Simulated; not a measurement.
Start from Ba in the bcc (W type) structure (space group Im-3m, No. 229).

```
Ba
1.0
   -2.53437     2.53437     2.53437
    2.53437    -2.53437     2.53437
    2.53437     2.53437    -2.53437
Ba
1
Direct
  0.00000   0.00000   0.00000
```

The other end (x = 1) is Ca in the bcc (W type) structure (space group Im-3m, No. 229; a model cell): 43.32 Å³/atom, gap zero; this end may not be an ambient phase.

All numbers come from r2SCAN, no SOC.

For the base:

| Property | Value |
|---|---|
| Volume per atom | 65.11 Å³ |
| Band gap | zero |

Perturbation: a fraction x = 0.5 of the Ba sites is given to Ca, ordered in a cell of 2 atoms (starting symmetry Cmmm) and fully relaxed.

Tabulated Pauling electronegativity and covalent radius: Ba 0.89, 2.15 Å; Ca 1.00, 1.76 Å.

Starting cell:

```yaml
crystal:
  lattice:
    - [-2.38427, 2.38427, -2.38427]
    - [2.38427, -2.38427, -2.38427]
    - [-4.76854, -4.76854, 0.00000]
  atoms:
    - { symbol: Ca, position: [0.00000, 0.00000, 0.00000] }
    - { symbol: Ba, position: [0.50000, 0.50000, 0.50000] }
```

Q: What does the calculation give for the mixing energy, volume per atom and band gap after the change?

A: The mixing energy comes out as +0.04 eV/atom (to 0.01 eV only: unlike meshes or grids); the volume per atom drops by 10.607 Å³ (65.11 Å³ → 54.51 Å³); the band gap stays zero.

These are small ordered cells, not random alloys; other orderings at the same x differ. Whether these cells are dynamically stable was not tested. Under x(Ca) = 0.5, 2 atoms, Cmmm the cell changed shape so far that it is another structure. This is not the structure that Ca has at room temperature and ambient pressure.
